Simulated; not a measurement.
Phonon-limited transport in metals: Ca (Fm-3m) under several functionals (unnamed code without spin-orbit coupling). The PBE cell:

Ca is modelled in the cubic space group Fm-3m (No. 225), the fcc (Cu type) structure, Pearson symbol cF4. Cell: a = 5.523 Å, b = 5.523 Å, c = 5.523 Å, α = 90.00°, β = 90.00°, γ = 90.00°. Ca on 4a has 12 Ca at 3.905 Å (cuboctahedral). (Neighbours: up to the widest gap in distance over summed covalent radii, below 1.35, at either atom.)
(The calculation used a cell of 1 atom; values per cell refer to that cell.)

```
Functional  cell relaxed with  volume (Å³/atom)  resistivity at 300 K
----------  -----------------  ----------------  --------------------
LDA                       LDA             37.99            16.6 μΩ·cm
PBE                       PBE             42.11             8.3 μΩ·cm
PBEsol                 PBEsol             40.54             9.7 μΩ·cm
```

For the resistivity at 300 K, PBE gives 8.3 μΩ·cm and PBEsol 9.7 μΩ·cm: PBE lies 15 % below, no more than the two runs' mesh errors together.

Metals; harmonic phonons alone scatter; means over directions. Halving the electron mesh moves these values by up to 9 %; q meshes are mostly untested. Some of the runs warned that the eigensolver left states short of its tolerance. Spin-orbit coupling is left out.
